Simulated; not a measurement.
Adsorption energy and surface dipole of O on the 1x1 (110) surface of 3C silicon carbide (cut with top plane C + Si), one in a 1x1 cell, started at the site 'bridge C-Si (span 3.9 Å)', worked from the runs' numbers; total energies count from the potentials' own zero.

Host crystal: 3C silicon carbide, with a band gap (PBE, scalar-relativistic without spin-orbit coupling).

Computed with PBE (plane waves to 420 eV, PAW).

Set-up: 13 atoms, 7.7 Å thick at the start under the adsorbate (thin: gaps and levels are the slab's own); mesh 6x6x1; 0.01 eV smearing; dipole correction on; 6 atoms held, the rest relaxed; no symmetry held; spin-polarised, ending with about 0.1 μB a cell, a value that depends on the mesh; orders that need a larger cell were not tried, no spin-orbit, no U, no dispersion correction. The slab shows no gap over 0.04 eV on its mesh. At the end it is bonded to C. In PBE it is, or lies within 0.03 eV of, the lowest of the starts that converged.

```json
[
 {"quantity": "slab with the adsorbate", "value": "-5884.725 eV"},
 {"quantity": "clean slab, same cell and mesh", "value": "-5318.044 eV"},
 {"quantity": "reference, ½ O2(g)", "value": "-564.968 eV"},
 {"quantity": "area of the cell", "value": "13.57 Å²"},
 {"quantity": "change of the step from the bottom to the top vacuum level", "value": "0.428 eV"}
]
```

**Question.** What is the adsorption energy against this reference?

**Answer.** E(slab + adsorbate) − E(slab) − E(reference) = -1.71 eV, so in this state the adsorbate is more stable than in the reference, at a coverage of 7.37 a nm².

**Question.** What dipole does adsorption add to the slab along the outward normal (Helmholtz relation, ε₀ = 0.005526 e/(V·Å))?

**Answer.** p = −ε₀·A·ΔV = -0.032 e·Å = -0.15 D; its negative end points to the vacuum, which raises the vacuum level.
